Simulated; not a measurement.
# ZrS2: stress against strain

ZrS2 (1T layered, P-3m1, 21.814 Å³/atom at rest, c along z) under a strain ε along a direction in the basal plane (axis x), the other axes held. PBE-D3(BJ) in a plane-wave DFT program (PAW, default set), 420 eV, 10×10×6 Γ-centred mesh, Fermi-Dirac smearing 0.05 eV; ions are relaxed within the symmetry of each cell. Stress is positive for a compressed cell.

Here s stands for strain and y for stress xx.

```
strain (%)  stress xx (GPa)
----------  ---------------
-3.00                     ?
-1.50                  2.15
-1.00                  1.41
-0.50                  0.70
0.00                   0.00
0.50                  -0.68
1.00                  -1.33
1.50                  -1.97
```

Question: Using a straight line, estimate the missing y at s = -3.00 from the other rows, showing the fit.

Answer: Means: s 0, y 0.040. About the means, the sum of products is -9.6100 and the sum of squares of s is 7.0000; the slope is their ratio. Least squares gives y = 0.040 - 1.3729·s. Residuals (row less fit): 0.051, -0.003, -0.026, -0.040, -0.034, 0.003, 0.049; standard error 0.041 (degrees of freedom: 5). The slope gives the elastic constant C11 = 137 ± 1.6 GPa. At the withheld row, y = 0.040 - 1.3729 × (-3.0) = 4.159 GPa. The calculation gives 4.50 GPa, 0.341 GPa above the prediction (5.3 % of the range of y in the table). The row lies outside the fitted rows, so this is an extrapolation. From the scatter of the fitted rows alone, a prediction at this place has a standard error of 0.064 GPa, so the miss is 5.3 times that.

One order more, fitted to all 13 runs of the series, follows each within 0.01, so the miss is the next term of a smooth law. Rows are the converged runs of the series near zero and its far end; series whose fitted rows scatter by over a few per cent of the range, as at a crossing or softening among them, aren't shown in this form. Most that stay on the fit to the last digits aren't either.
